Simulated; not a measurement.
Converging the k-point mesh: KNbO3 (P4mm, 5 atoms in the cell)

```xyz
5
Lattice="4.0330 0.0000 0.0000 0.0000 4.0330 0.0000 0.0000 0.0000 4.1308" Properties=species:S:1:pos:R:3 pbc="T T T"
K      2.0165     2.0165     2.1152
Nb     0.0000     0.0000     0.0616
O      2.0165     0.0000     4.0240
O      0.0000     2.0165     4.0240
O      0.0000     0.0000     1.9483
```

Level of theory: PBE (plane waves, PAW).

Base settings: basis.ecutwfc = 420 eV; kpoints.mp_grid.grid = 6 6 6; hamiltonian.xc = pbe; hamiltonian.pseudopotentials = {kind: paw} (the program's default PAW files); scf.occupations.method = fermi_dirac; scf.occupations.width = 0.01 eV.

The second cell is the first with its lattice scaled by 0.98.

Only quantities that move along the ladder and can be compared are tabulated.

The count of work is k-points × plane waves × bands × iterations; it is no time. Core times come from one kind of shared machine, to one figure; runs under 30 s give none.

The starting cell comes from a database of computed structures (which also holds hypothetical and non-ambient phases and stackings), without a prior relaxation at this level. Its lattice was rescaled by up to half a per cent. One atom was moved a little off its site on purpose. The program's pressure includes its estimate of the finite-basis (Pulay) stress.

```csv
kpoints.mp_grid.grid,free energy less the last step's (meV/atom),energy of the compressed cell less the first (meV/atom),pressure (GPa),largest difference of a force vector from the last step's (eV/Å),gap on the mesh (eV),count of work / last,core time / last (rough)
2 2 2,126.75,17.31,-1.76,2.916,1.345,0.014,–
3 3 3,13.80,12.45,-2.68,0.555,1.868,0.012,–
4 4 4,1.68,12.19,-2.74,0.108,1.535,0.036,–
5 5 5,0.20,12.18,-2.74,0.016,1.694,0.036,–
6 6 6,0.00,12.21,-2.74,0.001,1.538,0.081,–
7 7 6,0.05,12.21,-2.73,0.000,1.623,0.081,–
7 7 7,0.02,12.20,-2.73,0.001,1.622,0.081,–
8 8 8,0.00,12.23,-2.73,0.000,1.538,0.15,–
9 9 9,0.00,12.23,-2.73,0.000,1.590,0.15,–
10 10 9,0.00,12.22,-2.73,0.000,1.539,0.21,–
11 11 10,0.00,12.22,-2.73,0.000,1.574,0.25,–
12 12 12,0.01,12.22,-2.73,0.000,1.538,0.40,–
13 13 13,0.00,12.22,-2.73,0.000,1.564,0.40,–
14 14 14,0.01,12.20,-2.73,0.000,1.538,0.58,0.5
16 16 16,0.00,12.22,-2.73,0.000,1.538,0.82,0.8
18 18 17,0.00,12.22,-2.73,0.000,1.539,1.0,1
```

Coarsest kpoints.mp_grid.grid that holds the free energy within 1 meV/atom of the last step, with all finer ones: 5 5 5, at 0.036 of the last step's count of work; the step before is off by 1.7 meV/atom.

Coarsest kpoints.mp_grid.grid that holds the energy of the compressed cell less the first within 0.2 meV/atom of the last step, with all finer ones: 4 4 4, at 0.036 of the last step's count of work; the step before is off by 0.23 meV/atom.

Coarsest kpoints.mp_grid.grid that holds the pressure within 0.5 GPa of the last step, with all finer ones: 3 3 3, at 0.012 of the last step's count of work; the step before is off by 0.98 GPa.

The energy difference between the two cells stays within 1 meV/atom of the last step's from 3 3 3 on, the total only from 5 5 5 on: much of the error is common to both cells and cancels.

The gap on the mesh jumps up and down from mesh to mesh; it is no smooth measure of convergence.

Keys are those of the program.
